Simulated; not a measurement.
Cu on monolayer 1H WS2, one in a 3x3 cell, energies for each (79.2 Å²). Energies are against an atom of fcc Cu, without zero-point or thermal terms; each row is named by its start.

Calculation: PBE (plane waves to 420 eV, PAW).

Set-up: 28 atoms; mesh 2x2x1; 0.01 eV smearing; dipole correction on; 1 atoms held, the rest relaxed; each run with such symmetry as its start has; spin-polarised, no spin-orbit, no U, no dispersion correction.

A negative adsorption energy means that the adsorbate is more stable on the surface than in its reference. Starts that drift may end in the same place. Heights count from the host atoms within 0.3 Å of the top one. Moments of ungapped slabs depend on the mesh.

```tsv
starting site	E_ads (eV)	height (Å)	nearest host atom (Å)	bonded to	change of the vacuum step (eV)	lateral drift (Å)	moment (μB)
top S	2.86	2.18	S 2.19	S	-0.03	0.0	1.0
over W at depth 1.6 Å	2.48	1.32	S 2.28	3 S + W	-0.22	0.0	0.5
hollow S-S-S	2.58	1.51	S 2.36	3 S	-0.38	0.0	0.5
bridge S-S (span 3.2 Å)	2.58	1.52	S 2.36	3 S	-0.38	0.9	0.5
```
